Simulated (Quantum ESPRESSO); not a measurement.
The steps of a band-structure calculation for Ti₃Sn (Fm-3m, 4 atoms in the cell) with Quantum ESPRESSO.

Method: PBEsol, SSSP 1.1.2 efficiency (PBE) pseudopotentials (plane waves; Quantum ESPRESSO).

Step 1 (scf):

```fortran
&CONTROL
 calculation = 'scf'
 prefix = 'Ti3Sn'
 outdir = './tmp'
 pseudo_dir = './'
 tprnfor = .true.
 tstress = .true.
/
&SYSTEM
 ibrav = 0
 nat = 4
 ntyp = 3
 ecutwfc = 50
 ecutrho = 400
 occupations = 'smearing'
 smearing = 'cold'
 degauss = 0.0073499
 nbnd = 37
 nspin = 2
 starting_magnetization(2) = 0.083
 input_dft = 'pbesol'
/
&ELECTRONS
 conv_thr = 1.0d-10
 mixing_beta = 0.5
/
ATOMIC_SPECIES
Ti1   47.8670  ti_pbe_v1.4.uspp.F.UPF
Ti2   47.8670  ti_pbe_v1.4.uspp.F.UPF
Sn   118.7100  Sn_pbe_v1.uspp.F.UPF
CELL_PARAMETERS {angstrom}
   0.0000000000     3.3052000000     3.3052000000
   3.3052000000     0.0000000000     3.3052000000
   3.3052000000     3.3052000000     0.0000000000
ATOMIC_POSITIONS {angstrom}
Ti1   4.9578000000    4.9578000000    4.9578000000
Ti1   1.6526000000    1.6526000000    1.6526000000
Ti2   0.0000000000    0.0000000000    0.0000000000
Sn    3.3052000000    3.3052000000    3.3052000000
K_POINTS {automatic}
5 5 5  0 0 0
```

Step 2 (bands):

```fortran
&CONTROL
 calculation = 'bands'
 prefix = 'Ti3Sn'
 outdir = './tmp'
 pseudo_dir = './'
 verbosity = 'high'
/
&SYSTEM
 ibrav = 0
 nat = 4
 ntyp = 3
 ecutwfc = 50
 ecutrho = 400
 occupations = 'smearing'
 smearing = 'cold'
 degauss = 0.0073499
 nbnd = 37
 nspin = 2
 starting_magnetization(2) = 0.083
 input_dft = 'pbesol'
/
&ELECTRONS
 conv_thr = 1.0d-10
 startingwfc = 'random'
 diago_thr_init = 1.0d-6
 diagonalization = 'cg'
/
ATOMIC_SPECIES
Ti1   47.8670  ti_pbe_v1.4.uspp.F.UPF
Ti2   47.8670  ti_pbe_v1.4.uspp.F.UPF
Sn   118.7100  Sn_pbe_v1.uspp.F.UPF
CELL_PARAMETERS {angstrom}
   0.0000000000     3.3052000000     3.3052000000
   3.3052000000     0.0000000000     3.3052000000
   3.3052000000     3.3052000000     0.0000000000
ATOMIC_POSITIONS {angstrom}
Ti1   4.9578000000    4.9578000000    4.9578000000
Ti1   1.6526000000    1.6526000000    1.6526000000
Ti2   0.0000000000    0.0000000000    0.0000000000
Sn    3.3052000000    3.3052000000    3.3052000000
K_POINTS {crystal_b}
12
  0.00000000   0.00000000   0.00000000  10  ! G
  0.50000000   0.00000000   0.50000000   5  ! X
  0.50000000   0.25000000   0.75000000   3  ! W
  0.37500000   0.37500000   0.75000000  10  ! K
  0.00000000   0.00000000   0.00000000   8  ! G
  0.50000000   0.50000000   0.50000000   6  ! L
  0.62500000   0.25000000   0.62500000   3  ! U
  0.50000000   0.25000000   0.75000000   7  ! W
  0.50000000   0.50000000   0.50000000   6  ! L
  0.37500000   0.37500000   0.75000000   1  ! K
  0.62500000   0.25000000   0.62500000   3  ! U
  0.50000000   0.00000000   0.50000000   1  ! X
```

Step 3 (bands.x):

```fortran
&BANDS
 prefix = 'Ti3Sn'
 outdir = './tmp'
 filband = 'bands.dat'
 lsym = .false.
/
```

Output of bands (abridged):

```
     Atomic positions and unit cell read from directory:
     ./tmp/Ti3Sn.save/

     Message from routine setup:
     using ibrav=0 with symmetry is DISCOURAGED, use correct ibrav instead
     G-vector sticks info
     --------------------
     sticks:   dense  smooth     PW     G-vecs:    dense   smooth      PW
     Sum        2161    1069    313                65955    23289    3695

     bravais-lattice index     =            0
   [... lines left out ...]
     unit-cell volume          =     487.3263 (a.u.)^3
     atomic species   magnetization
   [... lines left out ...]

   -42.8459 -42.7791 -42.6846 -19.2143 -19.2143 -19.2065 -19.1497 -19.1458
   -19.1457 -18.9067 -18.9034 -18.9030  -7.0555  -7.0552  -7.0552  -7.0153
    -7.0153   4.4940  11.1973  11.3451  11.3451  12.2301  12.2694  13.4119
    13.4541  13.4541  15.6827  15.7611  15.7611  15.7930  16.3488  16.3826
    16.5878  16.5992  18.2543  18.4113  18.4114

   [... 61 blocks of this kind left out ...]

 ------ SPIN DOWN ----------

          k = 0.0000 0.0000 0.0000 (  2891 PWs)   bands (ev):

   -42.6487 -42.6145 -42.0111 -18.9868 -18.9868 -18.9868 -18.9313 -18.9313
   -18.9313 -18.3025 -18.3025 -18.3025  -7.0625  -7.0625  -7.0625  -7.0202
    -7.0202   4.5603  11.4966  11.4966  11.4966  12.3944  12.3944  14.1257
    14.1257  14.1257  15.9257  16.0608  16.0608  16.0608  16.6391  16.6391
    16.7022  16.7022  18.5211  18.5211  18.5212

          k = 0.0000 0.0707 0.0000 (  2886 PWs)   bands (ev):

   -42.6483 -42.6147 -42.0113 -18.9896 -18.9894 -18.9843 -18.9332 -18.9292
   -18.9292 -18.3036 -18.3017 -18.3017  -7.0628  -7.0625  -7.0625  -7.0201
    -7.0201   4.5921  11.3647  11.5093  11.5093  12.4131  12.4570  14.0712
    14.1257  14.1257  15.9847  15.9847  15.9985  16.0234  16.6376  16.6758
    16.6830  16.7086  18.4871  18.6381  18.6381

   [... 61 blocks of this kind left out ...]
```

Output of bands.x (abridged):

```
     Reading xml data from directory:

     ./tmp/Ti3Sn.save/

     G-vector sticks info
     --------------------
     sticks:   dense  smooth     PW     G-vecs:    dense   smooth      PW
     Sum        2161    1069    313                65955    23289    3695

     negative rho (up, down):  4.751E-04 1.192E-03
     Reading collected, re-writing distributed wavefunctions
     high-symmetry point:  0.0000 0.0000 0.0000   x coordinate   0.0000
     high-symmetry point:  0.0000 0.7071 0.0000   x coordinate   0.7071
     high-symmetry point:  0.3536 0.7071 0.0000   x coordinate   1.0607
     high-symmetry point:  0.5303 0.5303 0.0000   x coordinate   1.3107
     high-symmetry point:  0.0000 0.0000 0.0000   x coordinate   2.0607
     high-symmetry point:  0.3536 0.3536 0.3536   x coordinate   2.6730
     high-symmetry point:  0.1768 0.7071 0.1768   x coordinate   3.1060
     high-symmetry point:  0.3536 0.7071 0.0000   x coordinate   3.3560
     high-symmetry point:  0.3536 0.3536 0.3536   x coordinate   3.8560
     high-symmetry point:  0.5303 0.5303 0.0000   x coordinate   4.2891
     high-symmetry point:  0.1768 0.7071 0.1768   x coordinate   4.2891
     high-symmetry point:  0.0000 0.7071 0.0000   x coordinate   4.5391

     Plottable bands (eV) written to file bands.dat.gnu
     Bands written to file bands.dat

   JOB DONE.
```

The starting cell comes from a database of computed structures (which also holds hypothetical and non-ambient phases and stackings), without a prior relaxation at this level. This cubic cell is not the known hexagonal phase of Ti₃Sn. Only one of the three Ti atoms was given a starting moment, and the run ended with parallel moments on all three (1.54 μB per cell in total). Antiparallel orders were not tried here.
